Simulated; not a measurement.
A structure of rock-salt BaO (0 0 1) on silicon (0 0 1) (film strained to the substrate, started from cuts of the bulks and a machine-learned relaxation; slabs Si12 and Ba4O4, which can lie off the formulas) off equilibrium:

```xyz
20
Lattice="3.8679 0.0000 0.1700 0.0000 3.8679 0.0346 -0.1120 -0.7267 29.2472" Properties=species:S:1:pos:R:3 pbc="T T T"
Si     0.5382     0.2504     3.1570
Si     2.5403     0.5239     1.9131
Si     2.2986     2.1551     6.0034
Si     0.4308     2.1653     4.5484
Si     0.2415     0.1977     8.6189
Si     2.2330     0.2095     7.3413
Si     2.0664     2.1113    11.4408
Si     0.1877     2.1208     9.9965
Si     0.0307     0.1729    14.0499
Si     2.0146     0.1689    12.7766
Si     1.8585     2.2533    16.8588
Si    -0.0180     2.1055    15.4446
Ba     1.5487     2.2401    22.0355
Ba     3.6991     0.2804    19.0301
Ba     1.1158     2.0798    28.3171
Ba     3.2956     0.2859    25.1977
O      3.4757     0.3217    21.5978
O      1.7889     2.2087    18.5734
O      3.1311     0.2916    27.7393
O      1.4117     2.2180    24.5765
```

Computed with PBE (plane waves to 420 eV, PAW). Scalar-relativistic, without spin–orbit coupling; the runs are not spin-polarised. Its k-point mesh 6×6×1, Fermi–Dirac width 0.05 eV.

Question: What forces act on the atoms (eV/Å, in the order given), and what is the pressure?

Answer: 
```json
[
 {"atom": "Si1", "Fx": "0.023", "Fy": "-0.015", "Fz": "0.117"},
 {"atom": "Si2", "Fx": "-0.101", "Fy": "-0.072", "Fz": "0.034"},
 {"atom": "Si3", "Fx": "0.047", "Fy": "0.019", "Fz": "-0.146"},
 {"atom": "Si4", "Fx": "-0.019", "Fy": "0.110", "Fz": "0.035"},
 {"atom": "Si5", "Fx": "-0.010", "Fy": "0.006", "Fz": "-0.024"},
 {"atom": "Si6", "Fx": "0.042", "Fy": "-0.001", "Fz": "0.048"},
 {"atom": "Si7", "Fx": "-0.020", "Fy": "0.014", "Fz": "-0.078"},
 {"atom": "Si8", "Fx": "0.035", "Fy": "0.006", "Fz": "0.001"},
 {"atom": "Si9", "Fx": "-0.077", "Fy": "0.051", "Fz": "0.075"},
 {"atom": "Si10", "Fx": "0.074", "Fy": "0.011", "Fz": "0.060"},
 {"atom": "Si11", "Fx": "0.025", "Fy": "0.186", "Fz": "-0.318"},
 {"atom": "Si12", "Fx": "-0.040", "Fy": "-0.099", "Fz": "0.596"},
 {"atom": "Ba13", "Fx": "-0.036", "Fy": "-0.017", "Fz": "0.521"},
 {"atom": "Ba14", "Fx": "-0.041", "Fy": "0.032", "Fz": "-0.203"},
 {"atom": "Ba15", "Fx": "0.022", "Fy": "-0.029", "Fz": "0.295"},
 {"atom": "Ba16", "Fx": "-0.031", "Fy": "-0.043", "Fz": "0.247"},
 {"atom": "O17", "Fx": "0.061", "Fy": "-0.015", "Fz": "-0.424"},
 {"atom": "O18", "Fx": "-0.041", "Fy": "-0.179", "Fz": "0.134"},
 {"atom": "O19", "Fx": "0.089", "Fy": "0.039", "Fz": "-0.695"},
 {"atom": "O20", "Fx": "-0.001", "Fy": "-0.005", "Fz": "-0.276"}
]
```

Pressure: -1.02 GPa.
